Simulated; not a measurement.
**SiO2 under a change: Si vacancy, symmetric start**

The reference is a 12-atom supercell of SiO2 in the rutile structure (space group P4_2/mnm, No. 136; a = 4.236 Å, c = 2.690 Å) at its relaxed geometry.

Perturbation: a neutral Si vacancy, symmetric start, atoms relaxed at fixed cell.

Calculations: plane-wave PAW DFT at the PBE level (unnamed code 420 eV), scalar-relativistic without spin-orbit coupling, earlier PAW set. k-mesh 6×6×6 (Γ-centred); smearing 0.01 eV (Fermi–Dirac).

```tsv
quantity	base	changed	shift
pressure	0.0 GPa	5.2 GPa	+5.2 GPa
energy gained by relaxation	–	0.68 eV	–
largest displacement of a host atom from its site in the perfect cell	–	0.18 Å	–
mean distance from the defect site to its nearest host atoms	3.35 bohr	3.69 bohr	+0.334 bohr
```

Cost of the whole job for the changed cell (relaxation, final SCF and bands): about 4 core-minutes (a rough figure).

Other magnetic orders, which the real material may have, were not ruled out. The cell is small, so the values are those of an ordered compound at a high defect concentration; dilute-limit values will differ. A case with no gap was solved on a k-mesh chosen for an insulator, which is coarse for it. The defect started on the symmetric site and kept its symmetry, so it may sit on a saddle. The defect cell is spin-polarised and ends with 3.8 μB, a fractional moment that hangs on the mesh and smearing.
